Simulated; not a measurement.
```yaml
crystal:
  lattice:
    - [14.50000, 0.00000, 0.00000]
    - [0.00000, 14.50000, 0.00000]
    - [0.00000, 0.00000, 11.15260]
  atoms:
    - { symbol: Mg, position: [0.60570, 0.50000, 0.00000] }
    - { symbol: Mg, position: [0.42706, 0.58157, 0.09091] }
    - { symbol: Mg, position: [0.48238, 0.39313, 0.18181] }
    - { symbol: Mg, position: [0.58854, 0.55833, 0.27274] }
    - { symbol: Mg, position: [0.39414, 0.53039, 0.36362] }
    - { symbol: Mg, position: [0.54254, 0.40180, 0.45456] }
    - { symbol: Mg, position: [0.54254, 0.59820, 0.54544] }
    - { symbol: Mg, position: [0.39414, 0.46961, 0.63638] }
    - { symbol: Mg, position: [0.58854, 0.44167, 0.72726] }
    - { symbol: Mg, position: [0.48238, 0.60687, 0.81819] }
    - { symbol: Mg, position: [0.42706, 0.41843, 0.90909] }
```

Level of theory: PBE (plane waves to 420 eV, PAW). Mesh 1×1×6. No spin polarisation. Isolated but for its images some 11 Å away. A hypothetical model. It keeps the symmetry and period of its start, so it need not be a minimum against all distortions. Pairing along the axis, which can open a gap, is among the distortions not tried.

Task: Give the properties of this body.

Result: 
- largest distance between nuclei across the axis = 3.10 Å
- PBE gap = none (under 0.01 eV)
- crossings of the Fermi level between Γ and the zone edge (49 points) = 3, each for both spins (ideal conductance 3 × 2e²/h)
- work function (PBE) = 3.08 eV
